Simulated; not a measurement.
One structure in several materials: (110) film, 9 layers, bare. Model cells with vacuum, each cut from its own PBE crystal and relaxed in the symmetry of the start; in-plane lattice held, smallest surface cell. Spin was allowed only where a name says so.

Candidates: BN (zinc blende); SiC (zinc blende, 3C); BAs (zinc blende); InP (zinc blende). No spin-orbit coupling. Gaps are read on the k-mesh of each run: 7×10×1 for BN, 6×8×1 for SiC and BAs, 5×6×1 for InP.

Put the candidates in order of gap, lowest first, for PBE run with an electronic-structure code.

SiC (zinc blende, 3C) (0.24 eV), BAs (zinc blende) (0.30 eV), InP (zinc blende) (0.84 eV), BN (zinc blende) (2.5 eV). SiC and BAs lie so close that a denser mesh could swap them.
